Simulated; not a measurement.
Cubic perovskite RbCaF3 (cubic form, which distorts at low temperature) was calculated with revPBE (PAW).

Numerical settings: plane-wave cutoff 520 eV, 8×8×8 k mesh, Fermi–Dirac smearing 0.01 eV, scalar-relativistic PAW data made under PBE.

Computed points:

```csv
V (Å³/atom),E − E_lowest (meV/atom)
18.187,9.76
18.574,4.14
18.960,0.98
19.347,0.00
19.734,0.99
20.121,3.73
20.508,8.04
```

Problem. Estimate the bulk modulus and its pressure derivative from these points.

Solution. V0 = 19.339 Å³/atom, B0 = 40.6 GPa, B′ = 4.5 (fit to the energies at full precision).

Note: the cell is over a tenth larger than the published one: the level's own overestimate first of all, though another phase or state, or a fault of the published cell, is possible; the relaxation could not lower the start's symmetry, so the cell can be a saddle point above a distorted one.

It cost about 60 core-seconds (a rough figure) of CPU time.
